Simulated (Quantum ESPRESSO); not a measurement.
Checking a run of Quantum ESPRESSO on a (001) slab of WSi2 (cut from a parent of space group no. 139; 6 atoms in the cell). The aim is a self-consistent single point with DFT, PBEsol, plane waves, PseudoDojo standard norm-conserving (PBESOL) pseudopotentials.

Cell that was meant: a = 3.2408 Å, b = 3.2408 Å, c = 22.4989 Å, α = 90.00°, β = 90.00°, γ = 90.00°.

Part of the input:

```fortran
 degauss = 0.0073499
/
&ELECTRONS
 conv_thr = 1.0d-3
 mixing_beta = 0.4
/
ATOMIC_SPECIES
```

The program printed (abridged):

```
     G-vector sticks info
     --------------------
     sticks:   dense  smooth     PW     G-vecs:    dense   smooth      PW
   [... lines left out ...]
        k(    1) = (   0.0000000   0.0000000   0.0000000), wk =   0.0408163
        k(    2) = (   0.0000000   0.1428571   0.0000000), wk =   0.1632653
        k(    3) = (   0.0000000   0.2857143   0.0000000), wk =   0.1632653
   [... 7 lines left out ...]

     Dense  grid:   139815 G-vectors     FFT dimensions: (  36,  36, 240)

     Initial potential from superposition of free atoms

     starting charge      43.9967, renormalised to      44.0000

     negative rho (up, down):  2.793E-05 0.000E+00
     Self-consistent Calculation

     iteration #  1     ecut=    75.00 Ry     beta= 0.40

---- Real-time Memory Report at c_bands before calling an iterative solver
           210 MiB given to the printing process from OS
           176 MiB allocation reported by mallinfo(arena+hblkhd)
------------------

     negative rho (up, down):  1.673E-07 0.000E+00

     total energy              =    -336.80231535 Ry
     estimated scf accuracy    <       0.65059708 Ry

     iteration #  2     ecut=    75.00 Ry     beta= 0.40

   [... lines left out ...]

---- Real-time Memory Report at c_bands before calling an iterative solver
           272 MiB given to the printing process from OS
           249 MiB allocation reported by mallinfo(arena+hblkhd)
------------------

     total energy              =    -337.10503840 Ry
     estimated scf accuracy    <       0.00919743 Ry

     iteration #  8     ecut=    75.00 Ry     beta= 0.40

---- Real-time Memory Report at c_bands before calling an iterative solver
           277 MiB given to the printing process from OS
           254 MiB allocation reported by mallinfo(arena+hblkhd)
------------------
     End of self-consistent calculation

     the Fermi energy is     2.6728 ev

!    total energy              =    -337.10606570 Ry
     estimated scf accuracy    <       0.00012730 Ry
     smearing contrib. (-TS)   =       0.00045932 Ry
     internal energy E=F+TS    =    -337.10652502 Ry

     convergence has been achieved in   8 iterations

     Forces acting on atoms (cartesian axes, Ry/au):

     atom    1 type  1   force =     0.00000000    0.00000000   -0.02117916
     atom    2 type  1   force =     0.00000000    0.00000000    0.02117916
     atom    3 type  1   force =     0.00000000    0.00000000    0.00406077
     atom    4 type  1   force =     0.00000000    0.00000000   -0.00406077
   [... lines left out ...]
     Total force =     0.042908     Total SCF correction =     0.072013
   [... lines left out ...]

          total   stress  (Ry/bohr**3)                   (kbar)     P=      -35.84
  -0.00024498   0.00000000   0.00000000          -36.04        0.00        0.00
   0.00000000  -0.00024498   0.00000000            0.00      -36.04        0.00
   0.00000000   0.00000000  -0.00024084            0.00        0.00      -35.43

   JOB DONE.
```

Problem. Is this run sound? If not, what is wrong?

Solution. The run is not sound. The fault is a convergence threshold that is too loose. A loop that stops early leaves an energy error of second order in the density error, but errors of first order in forces and stress. To fix it, tighten the threshold. The run converged in 8 iterations without an error; against the sound input the free energy is nearly the same (within 1 meV/atom) and the largest force goes from 0.527 to 0.549 eV/Å. The full log also holds: “SCF correction compared to forces is large: reduce conv_thr to get better values”.

An input that runs soundly differs in these lines (not the only fix; some lines may just follow from the change or write a value another way):
```diff
- conv_thr = 1.0d-3
+ conv_thr = 1e-10
```

With that input, the run converged in 19 iterations: free energy E − TS -4586.5637 eV; Fermi level (on the code's own zero) 2.68 eV; pressure averaged over the cell with its vacuum -3.34 GPa; largest force (vector length) 0.527 eV/Å (DFT, PBEsol, plane waves, PseudoDojo standard norm-conserving (PBESOL) pseudopotentials).

On the sound input: the starting cell has typed, rounded lattice constants, without a prior relaxation at this level. The slab is cut from that crystal, and its faces are unrelaxed. Its lattice was rescaled in the plane by a random factor within 2.5 % of one. Spin polarisation is off.
